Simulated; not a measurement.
Worked calculations on one periodic cell of amorphous Hf18O39Lu2: Hf18O39Lu2, 59 atoms, volume 736.3 Å³, made by a melt-quench on the CHGNet potential and relaxed with DFT. O atoms were pushed apart under 1.9 Å during the dynamics, to hinder bonds among them. It is a model cell: composition and starting density were chosen by hand, and all elements were melted together. All values below come from PBE, scalar-relativistic without spin-orbit coupling (plane waves to 420 eV, PAW). Sampling: a 2×2×2 Γ-centred mesh; Fermi-Dirac width 0.02 eV; no spin polarisation. Its volume was relaxed, its shape was free, and it stands at a mean pressure of 0.0 GPa with stress components up to 0.2 GPa; the relaxation ran on the zone centre alone. Its density went from a set 9.04 to 9.44 g/cm³. The cell is small and was quenched far faster than a real film, so it is one sample of the glass.

Four energies for an added electron at PBE on the zone centre alone (charged cells in a uniform background, spin-polarised): neutral at the neutral geometry -334676.492 eV; charged at the neutral geometry -334659.871 eV; charged and relaxed -334660.136 eV; neutral at the charged geometry -334676.118 eV.

### Question
Find the two relaxation energies and their sum, the reorganisation energy.

### Answer
On charging: -334659.871 − (-334660.136) = 0.265 eV. On discharging: -334676.118 − (-334676.492) = 0.374 eV. The sum is 0.639 eV. The carrier's level spreads over 10 of the 59 atoms' worth, so it counts as partly localised, most on one Hf atom with neighbours O 2.01 Å, O 2.02 Å, O 2.11 Å, O 2.13 Å, O 2.17 Å, O 2.20 Å, Lu 3.53 Å (neutral geometry). The values are uncorrected: the image energy of a point charge in this cell, 2.84 × 14.40 / (2 × 9.0) = 2.3 eV before screening, is screened by electrons alone at the fixed geometry and by ions too after relaxing, and the carrier can be spread before it relaxes, so each term can be off by up to that value times 1/ε∞, some tenths of an eV. PBE's self-interaction favours spread-out carriers, so a hybrid can localise more.

Four energies for a hole at PBE on the zone centre alone (charged cells in a uniform background, spin-polarised): neutral at the neutral geometry -334676.492 eV; charged at the neutral geometry -334689.234 eV; charged and relaxed -334689.372 eV; neutral at the charged geometry -334676.006 eV.

### Question
Find the two relaxation energies and their sum, the reorganisation energy.

### Answer
On charging: -334689.234 − (-334689.372) = 0.138 eV. On discharging: -334676.006 − (-334676.492) = 0.486 eV. The sum is 0.624 eV. The carrier's level spreads over 4 of the 59 atoms' worth, so it counts as localised, most on one O atom with neighbours Hf 1.99 Å, Lu 2.18 Å, Hf 2.29 Å (neutral geometry). The values are uncorrected: the image energy of a point charge in this cell, 2.84 × 14.40 / (2 × 9.0) = 2.3 eV before screening, is screened by electrons alone at the fixed geometry and by ions too after relaxing, and the carrier can be spread before it relaxes, so each term can be off by up to that value times 1/ε∞, some tenths of an eV. PBE's self-interaction favours spread-out carriers, so a hybrid can localise more.
